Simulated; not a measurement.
# How far to go with the k-point mesh: SnTe (F-43m, 2 atoms in the cell)

```
CELL_PARAMETERS angstrom
      0.00000     3.59309     3.59309
      3.59309     0.00000     3.59309
      3.59309     3.59309     0.00000
ATOMIC_POSITIONS crystal
  Sn 0.00000 0.00000 0.00000
  Te 0.75000 0.75000 0.75000
```

Level of theory: PBEsol, default PAW files made with PBE (plane waves).

Base settings: basis.ecutwfc = 420 eV; kpoints.mp_grid.grid = 6 6 6; hamiltonian.xc = pbesol; hamiltonian.pseudopotentials = {kind: paw} (the program's default PAW files); scf.occupations.method = gaussian; scf.occupations.width = 0.1 eV.

This is a hypothetical zinc-blende form of SnTe, whose ordinary form is rock salt. The second cell is the first with its lattice scaled by 0.98.

Only quantities that move along the ladder and can be compared are tabulated.

The count of work is k-points × plane waves × bands × iterations; it is no time. 

The starting cell comes from a database of computed structures (which also holds hypothetical and non-ambient phases and stackings), without a prior relaxation at this level. Its lattice was rescaled by up to half a per cent. The program's pressure includes its estimate of the finite-basis (Pulay) stress. A gap is left out here, as mesh or smearing make it unsure.

Steps (kpoints.mp_grid.grid): 2 2 2; 3 3 3; 4 4 4; 5 5 5; 6 6 6; 7 7 7; 8 8 8; 9 9 9; 10 10 10; 11 11 11; 13 13 13; 14 14 14; 16 16 16; 17 17 17.

What is the coarsest kpoints.mp_grid.grid that holds the energy of the compressed cell less the first within 0.2 meV/atom of the last step, with all finer ones?

9 9 9, at 0.18 of the last step's count of work; the step before is off by 0.59 meV/atom.

What is the coarsest kpoints.mp_grid.grid that holds the free energy within 0.5 meV/atom of the last step, with all finer ones?

6 6 6, at 0.083 of the last step's count of work; the step before is off by 0.58 meV/atom.

What is the coarsest kpoints.mp_grid.grid that holds the pressure within 1 GPa of the last step, with all finer ones?

3 3 3, at 0.021 of the last step's count of work; the step before is off by 1.2 GPa.

| kpoints.mp_grid.grid | free energy less the last step's (meV/atom) | energy of the compressed cell less the first (meV/atom) | pressure (GPa) | count of work / last |
|---|---|---|---|---|
| 2 2 2 | -160.49 | -26.00 | -2.23 | 0.016 |
| 3 3 3 | -62.55 | -22.57 | -1.93 | 0.021 |
| 4 4 4 | -8.66 | -15.22 | -1.45 | 0.042 |
| 5 5 5 | 0.58 | -4.95 | -1.02 | 0.052 |
| 6 6 6 | 0.44 | -5.34 | -1.04 | 0.083 |
| 7 7 7 | 0.20 | -5.26 | -1.04 | 0.10 |
| 8 8 8 | -0.35 | -6.31 | -1.09 | 0.18 |
| 9 9 9 | -0.03 | -5.88 | -1.06 | 0.18 |
| 10 10 10 | 0.01 | -5.64 | -1.06 | 0.24 |
| 11 11 11 | 0.03 | -5.61 | -1.05 | 0.29 |
| 13 13 13 | -0.01 | -5.73 | -1.06 | 0.51 |
| 14 14 14 | 0.00 | -5.74 | -1.06 | 0.63 |
| 16 16 16 | 0.01 | -5.74 | -1.06 | 0.88 |
| 17 17 17 | 0.00 | -5.73 | -1.06 | 1.0 |

Keys are those of the program.
